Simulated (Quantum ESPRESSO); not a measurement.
# Quantum ESPRESSO on BaPbO3 (Imma, 10 atoms in the cell)

The first run did not converge. Several remedies were tried. Method: DFT, PBEsol, plane waves, GBRV 1.5 ultrasoft (PBESOL) pseudopotentials.

The input file:

```fortran
&CONTROL
 calculation = 'scf',
 prefix = 'pwscf',
 outdir = './out',
 pseudo_dir = './',
 tprnfor = .true.,
 tstress = .true.,
/
&SYSTEM
 ibrav = 11,
 A = 6.20453600,
 B = 8.76501800,
 C = 6.28520000,
 nat = 10,
 ntyp = 3,
 ecutwfc = 40,
 ecutrho = 200,
 occupations = 'smearing',
 smearing = 'marzari-vanderbilt',
 degauss = 0.0073499,
/
&ELECTRONS
 conv_thr = 1.0d-10,
/
ATOMIC_SPECIES
Ba   137.3270  ba_pbesol_v1.uspp.F.UPF
Pb   207.2000  pb_pbesol_v1.uspp.F.UPF
O     15.9990  o_pbesol_v1.2.uspp.F.UPF
ATOMIC_POSITIONS {crystal}
Ba   -0.99626000    0.75000000   -0.74626000
Ba   -0.00374000    0.25000000   -0.25374000
Pb   -0.50000000    0.00000000   -0.50000000
Pb   -0.50000000    0.50000000    0.00000000
O    -0.50000000    0.71568000   -0.71568000
O    -0.50000000    0.28432000   -0.28432000
O     0.00000000    0.78432000   -0.28432000
O     0.00000000    0.21568000   -0.71568000
O    -0.43771000    0.75000000   -0.18771000
O    -0.56229000    0.25000000   -0.81229000
K_POINTS {automatic}
3 3 3  1 1 1
```

Output, abridged:

```
     Self-consistent Calculation

     iteration #  1     ecut=    40.00 Ry     beta= 0.70

     negative rho (up, down):  2.159E-01 0.000E+00

     total energy              =    -660.63625889 Ry
     estimated scf accuracy    <       2.40149188 Ry

     iteration #  2     ecut=    40.00 Ry     beta= 0.70

     negative rho (up, down):  2.149E-01 0.000E+00

     total energy              =    -660.95007415 Ry
     estimated scf accuracy    <       5.03926373 Ry

     iteration #  3     ecut=    40.00 Ry     beta= 0.70

     negative rho (up, down):  2.138E-01 0.000E+00

     WARNING: integrated charge=    84.00245908, expected=    84.00000000

     total energy              =    -661.86391034 Ry
   [... lines left out ...]

     iteration # 99     ecut=    40.00 Ry     beta= 0.70

     negative rho (up, down):  2.143E-01 0.000E+00

     WARNING: integrated charge=    84.00184268, expected=    84.00000000

     total energy              =    -661.87669833 Ry
     estimated scf accuracy    <       0.00046598 Ry

     iteration #100     ecut=    40.00 Ry     beta= 0.70
     Minimization algorithm failed to find Fermi energy: reverting to bisection
     Possible cause: smearing is larger than the electronic band-gap.

     negative rho (up, down):  2.143E-01 0.000E+00

     WARNING: integrated charge=    84.00181966, expected=    84.00000000

     total energy              =    -661.88221214 Ry
     estimated scf accuracy    <       0.00002260 Ry
     End of self-consistent calculation

     convergence NOT achieved after 100 iterations: stopping

   JOB DONE.
```

Q: Which changes of the SCF settings fix it?

A: This is not unique; one that fits is Convergence came with: smearing: marzari-vanderbilt → fermi-dirac; degauss: 0.0073499 Ry → 0.0147 Ry.

```json
[
 {"change": "diagonalization: default → paro", "ending": "not converged", "iterations": "100", "energy (eV/atom)": "–", "net moment (μB/atom)": "–"},
 {"change": "mixing_beta: default → 0.6", "ending": "not converged", "iterations": "100", "energy (eV/atom)": "–", "net moment (μB/atom)": "–"},
 {"change": "mixing_beta: default → 0.2; mixing_mode: default → plain", "ending": "not converged", "iterations": "100", "energy (eV/atom)": "–", "net moment (μB/atom)": "–"},
 {"change": "mixing_ndim: default → 2", "ending": "not converged", "iterations": "100", "energy (eV/atom)": "–", "net moment (μB/atom)": "–"},
 {"change": "smearing: marzari-vanderbilt → fermi-dirac; degauss: 0.0073499 Ry → 0.0147 Ry", "ending": "converged", "iterations": "13", "energy (eV/atom)": "-900.5465", "net moment (μB/atom)": "–"}
]
```

The starting cell comes from a database of computed structures (which also holds hypothetical and non-ambient phases and stackings), without a prior relaxation at this level. Its lattice was rescaled by a random factor within 2.5 % of one.
